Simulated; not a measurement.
Band offsets of SrHfO3 less BaZrO3 at a (001) junction, both in the cubic perovskite type (SrHfO3 held in this type, which need not be the stable form; untilted, as the cell's symmetry holds it, where a distortion can lie lower; ending in P4mm with a mean c/a of 0.99, so no longer cubic) on the lattice of BaZrO3, plain interfaces, from a 4/4 superlattice relaxed at PBE. Every level ran on that geometry; hybrids on coarser meshes.

Methods: PBE (plane waves to 420 eV, PAW); HSE06 (plane waves to 420 eV, PAW). Geometries and values that name no level are of the first. Scalar-relativistic, without spin–orbit coupling; PBE gaps are too small against experiment. Its k-point mesh 6×6×1, Fermi–Dirac width 0.01 eV. HSE06 ran on meshes of its own (5×5×5, 4×4×1); its edges and gaps are taken over the mesh and over extra points off it, mostly where PBE has its edges.

```
level                     valence offset (eV)  conduction offset (eV)  alignment
------------------------  -------------------  ----------------------  ---------
PBE                                     +0.14                       –          –
HSE06 edges, PBE line-up                  [?]                     [?]        [?]
HSE06                                     [?]                     [?]          –
```

Q: Fill in the missing entries.

A: 
- HSE06 edges, PBE line-up, valence offset (eV): +0.12
- HSE06 edges, PBE line-up, conduction offset (eV): +0.63
- HSE06 edges, PBE line-up, alignment: type II
- HSE06, valence offset (eV): +0.16
- HSE06, conduction offset (eV): +0.67

Against the last row, PBE's valence offset differs by -0.02 eV (PBE less that row).
